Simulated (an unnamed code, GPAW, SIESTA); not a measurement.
# Code comparison for Ga (Cmce, 4 atoms in the cell)

Relaxation of cell and atoms.

```yaml
crystal:
  lattice:
    - [2.26000, -3.83000, 0.00000]
    - [2.26000, 3.83000, 0.00000]
    - [0.00000, 0.00000, 4.53000]
  atoms:
    - { symbol: Ga, position: [0.15490, 0.84510, 0.91900] }
    - { symbol: Ga, position: [0.34510, 0.65490, 0.41900] }
    - { symbol: Ga, position: [0.65490, 0.34510, 0.58100] }
    - { symbol: Ga, position: [0.84510, 0.15490, 0.08100] }
```

Shared settings, as the unnamed code writes them: kpoints.mp_grid.grid = 4 4 4; scf.occupations.method = gaussian; scf.occupations.width = 0.272 eV. Potentials and cutoffs stand in the table.

```
code                                                                                                                      model  final volume (Å³/atom)       cutoff
------  -----------------------------------------------------------------------------------------------------------------------  ----------------------  -----------
SIESTA  GGA PBE, numerical atomic orbitals TZP, PseudoDojo PBE standard norm-conserving potentials (rewritten from UPF to PSML)                   20.35  grid 400 Ry
unnamed                                                                                                  PBE, default PAW files                   20.31      default
GPAW                                                                               PBE, GPAW PAW datasets PBE (gpaw-data 1.0.1)                   20.53       550 eV
```

The spread over the programs that give each value: final volume within 0.22 Å³/atom.

SIESTA uses small atom-centred bases, whose incompleteness enters pressures, forces and empty levels differently from a plane-wave cutoff. The programs treat the finite-basis stress differently while the cell relaxes: the unnamed code adds an estimate of it.

The shared mesh is coarse (it stands for a supercell whose shortest vector is 18 Å), so the values are not converged in it.

The starting cell has typed, rounded lattice constants, without a prior relaxation at this level.

Keys are those of the unnamed code.
